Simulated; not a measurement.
AlO₃ (C2), PBE, rigid bands. Condition of this run: functional PBE, cell relaxed with it. Band gap 2.17 eV, N_c = 1.61e20 cm⁻³ and N_v = 2.01e20 cm⁻³ at 300 K, conductivity masses along y (a = (7.58, -1.86, 0.01) Å; b = (7.58, 1.86, 0.01) Å; c = (-0.57, 0.00, 2.91) Å) of 8.64 mₑ (electrons) and 1.65 mₑ (holes). Take k_BT = 0.02585 eV.

A film of it is 5 nm thick, with its normal along the direction named. Estimate the confinement energies in an infinite well.

ħ²π²/(2m t²) = 0.376 eV·nm²/(m/mₑ × t²) gives 1.74 meV for electrons and 9.12 meV for holes, so the gap would widen to about 2.18 eV. Finite barriers and nonparabolic bands lower this, and with several valleys or bands the heaviest mass along the normal sets the lowest level, not this average.

What thermal injection velocity √(2k_BT/πm) limits a ballistic channel along the direction named?

1.83e6 cm/s for electrons and 4.19e6 cm/s for holes, a ratio of √(m_h/m_e) = 0.437, for dilute carriers.

What built-in voltage has an abrupt junction with N_A = 1e16 and N_D = 1e17 cm⁻³, all dopants ionised?

V_bi = E_g/e − (k_BT/e) ln(N_c N_v/(N_A N_D)) = 2.17 − 0.02585 × 17.29 = 1.72 V, for the computed gap.

Rigid bands with the computed gap; masses take one relaxation time for all states. Spin-orbit coupling is left out; where it splits the top of the valence band, N_v and the p-type Seebeck coefficient come out somewhat high without it.

Computed structure with no diffraction record at hand here (it may be known, metastable or hypothetical): AlO3 (C2).
